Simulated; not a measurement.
The parent structure is SiO₂ (space group P3_121, No. 152; a = 5.020 Å, c = 5.509 Å).

(Cell as relaxed with PBE.)

Levels (PAW, earlier PAW set): PBE (420 eV, no spin-orbit coupling); PBEsol (420 eV, scalar-relativistic without spin-orbit coupling).

Each level relaxes its own structure.

| base | PBE | PBEsol |
|---|---|---|
| volume per atom | 13.36 Å³ | 12.82 Å³ |
| lattice parameter a | 5.020 Å | 4.948 Å |
| band gap | 5.68 eV | 5.72 eV |

One thing is altered: a hydrostatic pressure of 30 GPa.

```
quantity                           PBE  PBEsol
-----------------------------  -------  ------
shortest interatomic distance  1.600 Å       …
c/a ratio                        1.185       …
```

Predict the PBEsol column.


- shortest interatomic distance, PBEsol: 1.597 Å
- c/a ratio, PBEsol: 1.194

PBE's shortest interatomic distance lies 0.003 Å above PBEsol's (0.2 %); PBE's c/a ratio lies 0.009 below PBEsol's. Neither level is exact; PBEsol is the comparison here, not a measurement.

Load acts through the strain it causes; cell and atoms are relaxed under it. No phonon test of stability was made. No other phases were tried under pressure.
